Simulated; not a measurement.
V2O5, pressure series

The reference is V₂O₅ (space group Pmmn, No. 59; a = 3.537 Å, b = 11.515 Å, c = 4.365 Å).

Cell and atoms are relaxed at each pressure.

All numbers come from Kohn–Sham DFT with the PBEsol functional, run with PAW and 420 eV plane waves, no spin-orbit coupling.

For the base:

The width of the top valence band is 0.65 eV.

**Question.** The aim is a width of the top valence band between 1.31 eV and 1.41 eV. Which of these changes reaches it?
A. P = 10 GPa
B. P = 1.5 GPa
C. P = 0.7 GPa
D. P = 3 GPa

**Answer.** A, P = 10 GPa. It gives 1.35 eV; P = 0.7 GPa gives 0.77 eV; P = 1.5 GPa gives 0.87 eV; P = 3 GPa gives 1.01 eV. Changes not listed may reach it too

No symmetry-breaking start was tried, so stability is untested. The seeded moments were lost for the base. No Hubbard U is applied, and the spin state is the run's own (V2O5 without spin polarisation).
